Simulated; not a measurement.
A computed series for KF: response to strain

Start from KF in the rock salt structure (space group Fm-3m, No. 225).

```xyz
2
Lattice="0.0000 2.6534 2.6534 2.6534 0.0000 2.6534 2.6534 2.6534 0.0000" Properties=species:S:1:pos:R:3 pbc="T T T"
K      0.0000     0.0000     0.0000
F      2.6534     2.6534     2.6534
```

Cartesian axes are those of the cell as printed.

Strains are applied to the cell and any free atomic positions relax; under biaxial strain the out-of-plane vector relaxes too.

The values are results of PBEsol (PAW; 420 eV plane waves; no spin-orbit coupling), not measurements.

Notes on the quantities. energy relative to the base: free energy F.

```json
[
 {"biaxial strain, plane normal [001], relaxed out of plane (%)": "-3", "energy relative to the base (meV/atom)": "9.4"},
 {"biaxial strain, plane normal [001], relaxed out of plane (%)": "-2.5", "energy relative to the base (meV/atom)": "?"},
 {"biaxial strain, plane normal [001], relaxed out of plane (%)": "-2", "energy relative to the base (meV/atom)": "4.0"},
 {"biaxial strain, plane normal [001], relaxed out of plane (%)": "-1.5", "energy relative to the base (meV/atom)": "2.2"},
 {"biaxial strain, plane normal [001], relaxed out of plane (%)": "-1", "energy relative to the base (meV/atom)": "0.9"},
 {"biaxial strain, plane normal [001], relaxed out of plane (%)": "-0.5", "energy relative to the base (meV/atom)": "0.2"},
 {"biaxial strain, plane normal [001], relaxed out of plane (%)": "0", "energy relative to the base (meV/atom)": "0.0"}
]
```

Q: Fit ΔE = Aε² + Bε³ (ε in %) to the rows shown and predict the withheld row.

A: Least squares on the printed values gives A = 0.898 and B = -0.049 meV/atom (largest residual 0.0 meV/atom); this predicts 6.4 meV/atom, and the run gives 6.4 meV/atom, in agreement.

Stability against distortions was not tested.
